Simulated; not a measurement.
Take C in the diamond structure (space group Fd-3m, No. 227; a = 3.554 Å) as the base. Axes: x, y, z lie along the cube axes.

Level of theory: PBEsol (PAW; 420 eV plane waves; no SOC).

Before the change:

| Property | Result |
|---|---|
| Volume per atom | 5.61 Å³ |

Modification: tensile biaxial strain of 2.50 % in the plane normal to [001], as in epitaxy on a mismatched substrate; the out-of-plane cell vector and the atoms relax.

Question: How does this affect the volume per atom?

Answer: The volume per atom goes up by 0.25 Å³ to 5.86 Å³.

No phonon test of stability was made.
